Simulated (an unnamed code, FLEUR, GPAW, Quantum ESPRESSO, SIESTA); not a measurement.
Code comparison for MnFe2N2 (P-3m1, 5 atoms in the cell)

Self-consistent single point, at a second geometry (lattice scaled by 0.98). First geometry:

```xyz
5
Lattice="2.9358 0.0000 0.0000 -1.4679 2.5425 0.0000 0.0000 0.0000 6.3850" Properties=species:S:1:pos:R:3 pbc="T T T"
Mn     0.0000     0.0000     3.1925
Fe     1.4679     0.8475     1.0676
Fe     0.0000     1.6950     5.3174
N      1.4679     0.8475     4.5130
N      0.0000     1.6950     1.8720
```
Moments meant for the start (each program seeds them in its own way; μB, in the order of the atoms Mn Fe Fe N N): 4.0 0.0 0.0 0.0 0.0.

Shared settings, as the unnamed code writes them: kpoints.mp_grid.grid = 8 8 4; scf.occupations.method = fermi_dirac; scf.occupations.width = 0.1 eV. Potentials and cutoffs stand in the table.

```json
[
 {"code": "unnamed code", "model": "LDA (PW92), PAW files made with PBE", "ΔF from the first geometry (meV/atom)": "-81.9", "pressure (GPa)": "-17.40", "largest force (eV/Å)": "0.582", "size of the net moment (μB/atom)": "0.50", "cutoff": "420 eV"},
 {"code": "FLEUR", "model": "LDA (Vosko-Wilk-Nusair), all-electron FLAPW (FLEUR), scalar-relativistic valence", "ΔF from the first geometry (meV/atom)": "-80.5", "pressure (GPa)": "–", "largest force (eV/Å)": "0.609", "size of the net moment (μB/atom)": "0.50", "cutoff": "Kmax 4.8 1/bohr"},
 {"code": "Quantum ESPRESSO", "model": "LDA (PZ), GBRV 1.5 ultrasoft (LDA) pseudopotentials", "ΔF from the first geometry (meV/atom)": "-79.4", "pressure (GPa)": "-16.45", "largest force (eV/Å)": "0.521", "size of the net moment (μB/atom)": "0.51", "cutoff": "50 Ry"},
 {"code": "SIESTA", "model": "LDA PW92, numerical atomic orbitals DZP, PseudoDojo LDA standard norm-conserving potentials (rewritten from UPF to PSML)", "ΔF from the first geometry (meV/atom)": "-77.5", "pressure (GPa)": "-15.71", "largest force (eV/Å)": "0.243", "size of the net moment (μB/atom)": "0.51", "cutoff": "grid 400 Ry"},
 {"code": "GPAW", "model": "LDA (Perdew-Wang 92), GPAW PAW datasets LDA (gpaw-data 1.0.1)", "ΔF from the first geometry (meV/atom)": "-74.5", "pressure (GPa)": "–", "largest force (eV/Å)": "0.426", "size of the net moment (μB/atom)": "0.50", "cutoff": "950 eV"}
]
```

Size of the force on each atom (eV/Å): Sizes of forces hide their directions.

```json
[
 {"code": "unnamed code", "Mn1": "0.000", "Fe2": "0.582", "Fe3": "0.582", "N4": "0.031", "N5": "0.031"},
 {"code": "FLEUR", "Mn1": "0.000", "Fe2": "0.609", "Fe3": "0.609", "N4": "0.012", "N5": "0.012"},
 {"code": "Quantum ESPRESSO", "Mn1": "0.000", "Fe2": "0.521", "Fe3": "0.521", "N4": "0.015", "N5": "0.015"},
 {"code": "SIESTA", "Mn1": "0.000", "Fe2": "0.243", "Fe3": "0.243", "N4": "0.031", "N5": "0.031"},
 {"code": "GPAW", "Mn1": "0.000", "Fe2": "0.426", "Fe3": "0.426", "N4": "0.093", "N5": "0.093"}
]
```

A dash marks a value that a program does not give, or that is left out as unsure.

On the unnamed code's run: the Mn moment (2.13 μB) and the small Fe moments (0.13 μB each) end parallel. The Fe atoms were started without moments; starts with larger or antiparallel Fe moments are not compared here, so a lower magnetic state is not ruled out.

The spread over the programs that give each value: ΔF from the first geometry within 7.4 meV/atom; pressure within 1.69 GPa; largest force within 0.366 eV/Å; size of the net moment within 0.01 μB/atom.

SIESTA uses small atom-centred bases, whose incompleteness enters pressures, forces and empty levels differently from a plane-wave cutoff. FLEUR treats all electrons, but the usual bases taken here (sphere radii, linearisation, local orbitals, empty states) were not tested for convergence, so the values are no reference for the others. The unnamed code's pressure is given at a fixed set of plane waves, as the other plane-wave codes print theirs; with its correction for the finite basis it is -16.89 GPa (the shift of 0.51 GPa shows how far the cutoff is from converged). The pressure of GPAW is left out: its cutoff lies under the one at which its stress was checked. The same LDA comes in different parametrisations, which differ slightly. In the pressure, SIESTA (by 1.21) lies more than 1 GPa from the median of the plane-wave programs. In the force vectors, FLEUR (by 0.088), SIESTA (by 0.278) and GPAW (by 0.108) lie more than 0.08 eV/Å from the median of the plane-wave programs.

The starting cell comes from a database of computed structures (which also holds hypothetical and non-ambient phases and stackings), without a prior relaxation at this level. Its lattice was rescaled by a random factor within 2.5 % of one. For this run, on top of that: lattice scaled by 0.98.

Keys are those of the unnamed code.
